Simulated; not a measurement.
Levels about the gap of amorphous B30O45 (75 atoms in a cell of 872 Å³, 1.99 g/cm³; zone centre alone, so wide bands show as single levels with stretches between that a denser mesh fills), at the geometry that PBE-D3(BJ) relaxed, where it gives 0.0 GPa on a denser mesh. The participation number counts the atoms over which a state spreads; weights are charges in smoothed Voronoi cells. The levels come from a single point, so bond lengths are those of that geometry. Method of the levels: PBE-D3(BJ), scalar-relativistic without spin-orbit coupling. Sampling: the zone centre alone; Fermi-Dirac width 0.02 eV; no spin polarisation.

It comes from a melt-quench run on a machine-learned potential (CHGNet), relaxed afterwards by DFT. O atoms were pushed apart under 1.9 Å during the dynamics, to hinder bonds among them. The hot cell started wider than the set density and was brought back towards it in steps. It is the lowest in DFT energy of 2 quenches. It is a model cell: composition and starting density were chosen by hand, and all elements were melted together. The geometry includes D3(BJ) dispersion. Its density started from a set value of 2.08 and ended at 1.99 g/cm³. The quench (nominally 81 K/ps over its main leg) was far faster than any real one, so the model tends to hold more defects than a real film. A cell of this size samples the disorder only roughly. The volume was free in the relaxation, at fixed shape. Stress components on the final sampling reach 2.1 GPa.

```json
[
 {"E - E(highest filled), eV": "-0.29", "filling": "filled", "participation number": "26.9", "largest on": "O, 2 neighbours", "weight O": "0.93", "weight B": "0.07"},
 {"E - E(highest filled), eV": "-0.20", "filling": "filled", "participation number": "21.5", "largest on": "O, 2 neighbours", "weight O": "0.93", "weight B": "0.07"},
 {"E - E(highest filled), eV": "-0.16", "filling": "filled", "participation number": "32.1", "largest on": "O, 2 neighbours", "weight O": "0.93", "weight B": "0.07"},
 {"E - E(highest filled), eV": "-0.13", "filling": "filled", "participation number": "16.5", "largest on": "O, 2 neighbours", "weight O": "0.93", "weight B": "0.07"},
 {"E - E(highest filled), eV": "-0.11", "filling": "filled", "participation number": "22.6", "largest on": "O, 2 neighbours", "weight O": "0.93", "weight B": "0.07"},
 {"E - E(highest filled), eV": "-0.02", "filling": "filled", "participation number": "22.3", "largest on": "O, 2 neighbours", "weight O": "0.93", "weight B": "0.07"},
 {"E - E(highest filled), eV": "0.00", "filling": "filled", "participation number": "15.3", "largest on": "O, 2 neighbours", "weight O": "0.94", "weight B": "0.06"},
 {"E - E(highest filled), eV": "6.00", "filling": "empty", "participation number": "28.4", "largest on": "B, 3 neighbours", "weight O": "0.32", "weight B": "0.68"},
 {"E - E(highest filled), eV": "6.17", "filling": "empty", "participation number": "32.7", "largest on": "B, 3 neighbours", "weight O": "0.41", "weight B": "0.59"},
 {"E - E(highest filled), eV": "6.25", "filling": "empty", "participation number": "58.4", "largest on": "B, 3 neighbours", "weight O": "0.53", "weight B": "0.47"},
 {"E - E(highest filled), eV": "6.34", "filling": "empty", "participation number": "19.2", "largest on": "B, 3 neighbours", "weight O": "0.35", "weight B": "0.65"},
 {"E - E(highest filled), eV": "6.54", "filling": "empty", "participation number": "21.2", "largest on": "B, 3 neighbours", "weight O": "0.34", "weight B": "0.66"},
 {"E - E(highest filled), eV": "6.63", "filling": "empty", "participation number": "26.3", "largest on": "B, 3 neighbours", "weight O": "0.34", "weight B": "0.66"},
 {"E - E(highest filled), eV": "6.72", "filling": "empty", "participation number": "25.9", "largest on": "B, 3 neighbours", "weight O": "0.35", "weight B": "0.65"}
]
```

Most localised among these is the filled level at +0.00 eV, on a O atom, which has 2 neighbours (B 1.36 Å, B 1.38 Å).
